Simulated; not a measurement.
Consider a (111) superlattice of 5 double layers of CdTe and 13 of HgTe (both in the zinc blende type), in-plane lattice that of CdTe; the cell holds Cd5Te18Hg13.

Calculation: PBE (plane waves to 420 eV, PAW). Scalar-relativistic, without spin–orbit coupling; with elements this heavy it can move edges by tenths of an eV. Its k-point mesh 9×9×1, Fermi–Dirac width 0.01 eV.

Problem. Predict its period and gap.

Solution. The period comes out as 69.18 Å. The in-plane lattice vector comes out as 4.681 Å, the strain of bulk HgTe held on this lattice, in plane and along the normal is -0.46 %, then +0.35 % and the PBE gap of the superlattice over the mesh and listed points off it is under 0.05 eV, a closing that PBE's small gaps can cause.
